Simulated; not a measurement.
C (diamond structure), cut as sphere centred on an atom, 175 C atoms under an ending of 104 H atoms, 1.24 nm across, dimers on {100} faces

Method: PBE (plane waves to 420 eV, PAW).

k-points: zone centre alone; occupations: Fermi-Dirac, 0.020 eV; spin polarisation not allowed. No spin-orbit coupling.

 The relaxation kept the symmetry of its start, so a lower minimum of less symmetry isn't excluded.

Levels round the gap, from the highest filled one. The participation number counts the atoms that a level spreads over, the last column its weight on the outer atoms and the ending.

```tsv
level	E (eV)	participation number	weight
filled, level 395	?	179	0.43
filled, level 396	-0.48	179	0.43
filled, level 397	-0.48	179	0.43
filled, level 398	-0.18	161	0.35
filled, level 399	-0.18	161	0.35
filled, level 400	0.00	124	0.29
filled, level 401	0.00	124	0.29
filled, level 402	0.00	124	0.29
empty, level 403	?	122	0.97
empty, level 404	3.77	115	0.98
empty, level 405	3.77	115	0.98
empty, level 406	3.77	115	0.98
empty, level 407	3.94	115	0.96
empty, level 408	3.94	115	0.96
empty, level 409	3.94	115	0.96
empty, level 410	?	70	0.98
```

**Question.** Complete the blanks.

**Answer.** 
- empty, level 403, E (eV): 3.59
- empty, level 410, E (eV): 3.94
- filled, level 395, E (eV): -0.48
